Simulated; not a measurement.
A computed series for ZnSiP2: pressure series

Base system: ZnSiP₂ in the chalcopyrite structure (space group I-42d, No. 122; a = 5.306 Å, c = 10.380 Å).

Cell and atoms are relaxed at each pressure.

Calculations: LDA (PAW; 420 eV plane waves; spin-orbit coupling left out).

```json
[
 {"pressure (GPa)": "-2", "volume per atom (Å³/atom)": "18.659"},
 {"pressure (GPa)": "-1", "volume per atom (Å³/atom)": "18.456"},
 {"pressure (GPa)": "0", "volume per atom (Å³/atom)": "18.267"},
 {"pressure (GPa)": "0.9", "volume per atom (Å³/atom)": "18.103"},
 {"pressure (GPa)": "2.1", "volume per atom (Å³/atom)": "17.896"},
 {"pressure (GPa)": "9", "volume per atom (Å³/atom)": "16.907"},
 {"pressure (GPa)": "15", "volume per atom (Å³/atom)": "16.234"},
 {"pressure (GPa)": "22.5", "volume per atom (Å³/atom)": "?"},
 {"pressure (GPa)": "30", "volume per atom (Å³/atom)": "14.978"}
]
```

Problem. Fit the third-order Birch–Murnaghan form P(V) = (3B₀/2)[(V₀/V)^(7/3) − (V₀/V)^(5/3)]·[1 + (3/4)(B₀′ − 4)((V₀/V)^(2/3) − 1)] (squares taken in P) to the rows shown and predict the withheld row.

Solution. Least squares on the printed values gives V₀ = 18.266 Å³/atom, B₀ = 98.7 GPa, B₀′ = 4.3; this predicts 15.546 Å³/atom, and the run gives 15.546 Å³/atom, in agreement.

Load acts through the strain it causes; cell and atoms are relaxed under it. Whether these cells are dynamically stable was not tested. Competing high-pressure phases were not computed.
